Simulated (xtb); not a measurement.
xtb 6.7.1, GFN1-xTB: V(O)(acac)2 (CC1=CC(C)=[O]->[V]2(=[O])([O]1)[O]C(C)=CC(C)=[O]->2), charge 0, multiplicity 2, 30 atoms. The geometry is a generated start, not checked to be a minimum at this level.

| Quantity | Result |
|---|---|
| method | GFN1-xTB |
| --acc | 1 (default) |
| --etemp (K) | 300 (default) |
| detailed input (--input) | none: ANC optimiser, Lindh (1995) Hessian, microcycle=20, maxdispl=1.0, hlow=0.01 (default) |
| basis functions | 98 |
| valence electrons | 89 |

```xyz
30

V      0.1138     0.0145    -0.1833
O      0.9094     0.1679    -1.4725
C      3.3474    -1.5833     1.9427
C      2.3360    -0.5570     1.4882
C      2.6131     0.7975     1.6907
C      1.6812     1.7915     1.3801
C      2.0057     3.2276     1.7197
O      0.5580     1.5714     0.8528
O      1.2732    -0.9946     0.9709
H      3.9841    -1.1979     2.7328
H      2.8337    -2.4821     2.2759
H      3.9667    -1.8489     1.0868
H      3.5485     1.0793     2.1469
H      1.0919     3.7590     1.9760
H      2.7227     3.2973     2.5316
H      2.4295     3.6975     0.8328
C     -2.0952    -3.2434    -1.6108
C     -1.7941    -1.8173    -1.2128
C     -2.5956    -0.7908    -1.7193
C     -2.4354     0.5352    -1.3108
C     -3.4062     1.5772    -1.8143
O     -1.5426     0.9285    -0.5145
O     -0.8382    -1.6412    -0.4113
H     -3.1158    -3.3564    -1.9628
H     -1.4103    -3.5235    -2.4105
H     -1.9114    -3.9055    -0.7673
H     -3.3944    -1.0361    -2.4018
H     -2.9617     2.0625    -2.6821
H     -4.3544     1.1364    -2.1047
H     -3.5600     2.3348    -1.0492
```

Charge 0 and multiplicity 2 are set for this test and not shown to be the ground state. GFN-xTB has no spin term: --uhf 1 sets the occupations alone.

The structure is relaxed from this start with --opt LEVEL for the levels crude, sloppy, loose, lax, normal, tight, vtight, extreme, once each. Up to the end of the extreme run atoms move by at most 0.41 Å along an axis.

Task: What is the loosest level that ends within 20 meV of the extreme run, and how many cycles does it take?

Result: sloppy: 11 cycles against 39, ending 3.5 meV above.

| level | cycles | energy above the extreme run (meV) | gradient norm (eV/Å) |
|---|---|---|---|
| crude | 4 | 31 | 0.18 |
| sloppy | 11 | 3.5 | 0.12 |
| loose | 13 | 0.62 | 0.14 |
| lax | 15 | 0.29 | 0.069 |
| normal | 16 | 0.23 | 0.021 |
| tight | 17 | 0.21 | 0.014 |
| vtight | 22 | 0.17 | 0.0043 |
| extreme | 39 | — | 0.0011 |
